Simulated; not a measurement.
The parent structure is BN in the zinc blende structure (space group F-43m, No. 216; a = 3.624 Å). Axes: x, y, z lie along the cube axes.

All numbers come from PBE (PAW; 420 eV plane waves; no SOC), earlier PAW set.

A first run, uniaxial strain ε_xx = −0.67 %, gives secant values C11 ≈ 780 GPa and C12 ≈ 170 GPa from its stress. A second run applies biaxial strain +2.11 %, plane normal [001], relaxed out of plane.

### Question
What does linear elasticity predict for −ε⊥/ε∥ in the second run, and what does the run give?

### Answer
Linear elasticity: 2 C12/C11 = 0.44. The run gives 0.43; any difference comes from nonlinear terms at these strains and numerical noise.

No phonon test of stability was made.
